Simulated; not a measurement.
A set of related cells and their spacing of layers.

Cell A: Ti3(CO)2 (P-3m1), 7 atoms in the cell; this is a structure built by hand that this text hasn't matched to a measured one; spin state with PBE: run without spin, k-point mesh 12×12×4 on the run's own vectors.
```
CELL_PARAMETERS angstrom
      3.01188     0.00000     0.00000
     -1.50594     2.60836     0.00000
      0.00000     0.00000     9.79145
ATOMIC_POSITIONS crystal
  O  0.00000 0.00000 0.64614
  Ti 0.33333 0.66667 0.73931
  C  0.66667 0.33333 0.87265
  Ti 0.00000 0.00000 0.00000
  C  0.33333 0.66667 0.12735
  Ti 0.66667 0.33333 0.26069
  O  0.00000 0.00000 0.35386
```

Cell B: Ti3H(CO)2 (P3m1), 8 atoms in the cell; this is a structure built by hand that this text hasn't matched to a measured one; spin state with PBE: run without spin, k-point mesh 12×12×4 on the run's own vectors.
```
CELL_PARAMETERS angstrom
      3.01677     0.00000     0.00000
     -1.50838     2.61260     0.00000
      0.00000     0.00000     9.55791
ATOMIC_POSITIONS crystal
  O  0.00000 0.00000 0.62313
  Ti 0.33333 0.66667 0.73651
  C  0.66667 0.33333 0.86180
  Ti 0.00000 0.00000 0.99353
  C  0.33333 0.66667 0.12660
  Ti 0.66667 0.33333 0.24805
  O  0.00000 0.00000 0.36839
  H  0.00000 0.00000 0.48239
```

Cell C: Ti3H2(CO)2 (P-3m1), 9 atoms in the cell; this is a structure built by hand that this text hasn't matched to a measured one; spin state with PBE: run without spin, k-point mesh 12×12×4 on the run's own vectors.
```
CELL_PARAMETERS angstrom
      3.04963     0.00000     0.00000
     -1.52482     2.64106     0.00000
      0.00000     0.00000    11.61150
ATOMIC_POSITIONS crystal
  O  0.00000 0.00000 0.68869
  Ti 0.33333 0.66667 0.79654
  C  0.66667 0.33333 0.89052
  Ti 0.00000 0.00000 0.00000
  C  0.33333 0.66667 0.10948
  Ti 0.66667 0.33333 0.20346
  O  0.00000 0.00000 0.31131
  H  0.00000 0.00000 0.60455
  H  0.00000 0.00000 0.39545
```

Computed with an electronic-structure code (plane waves, PAW), the program's default PAW set. Each column's cells are at rest at that level. The structures are the rest points that the relaxations reached, not proven lowest. All three are stacks of Ti-C sheets with O or OH on their faces, one sheet per cell, each straight above the last: across the gap O faces O in A, OH faces O in B, and H faces H in C. Symmetry keeps the sheets from sliding sideways, and a shifted stacking could be lower in energy and have another spacing, above all in C, where the facing H atoms push the sheets apart. The meshes named are those of the closing points. For stacks the gap between the facing planes of neighbouring layers, for slabs the distance of the two top planes (atoms within 0.45 Å in height make one plane), for layered crystals the repeat.

Values (Å):

| cell | PBE+D3(BJ) | r2SCAN+D4 (own geometry) |
|---|---|---|
| A | 9.79 (repeat) | 9.97 (repeat) |
| B | 9.56 (repeat) | 9.60 (repeat) |
| C | 11.61 (repeat) | 12.09 (repeat) |

With PBE+D3(BJ) the value is lowest for B and highest for C. With r2SCAN+D4 (own geometry) the value is lowest for B and highest for C.

The program is an electronic-structure code.
